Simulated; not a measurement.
# V2Ga5, response to strain

Consider V2Ga5 (space group P4/mbm, No. 127; a = 8.854 Å, c = 2.644 Å). Axes: x, y, z lie along a, b, c of the conventional cell.

Strains are applied to the cell and any free atomic positions relax; under biaxial strain the out-of-plane vector relaxes too.

All numbers come from PBEsol, PAW, 420 eV (scalar-relativistic without spin-orbit coupling).

Notes on the quantities. pressure: mean of the normal stresses, compression positive.

```csv
case,pressure,volume per atom,space group
base,0.0 GPa,14.81 Å³,P4/mbm (No. 127)
"biaxial strain +0.38 %, plane normal [001], relaxed out of plane",(withheld),(withheld),P4/mbm (No. 127)
"biaxial strain +1.47 %, plane normal [001], relaxed out of plane",-2.5 GPa,15.15 Å³,P4/mbm (No. 127)
isotropic strain −1.31 %,5.6 GPa,14.23 Å³,P4/mbm (No. 127)
uniaxial strain ε_yy = −1.41 %,1.8 GPa,14.60 Å³,Pbam (No. 55)
```

### Question
Complete the table.

### Answer

- biaxial strain +0.38 %, plane normal [001], relaxed out of plane, pressure: -0.7 GPa
- biaxial strain +0.38 %, plane normal [001], relaxed out of plane, volume per atom: 14.89 Å³

Without a gap, meshes like the base's 5×5×14 leave anisotropic stresses uncertain by several tenths of a GPa, and small strain energies with them. Whether these cells are dynamically stable was not tested. Seeded moments were not kept for the base. All final runs are without spin polarisation.
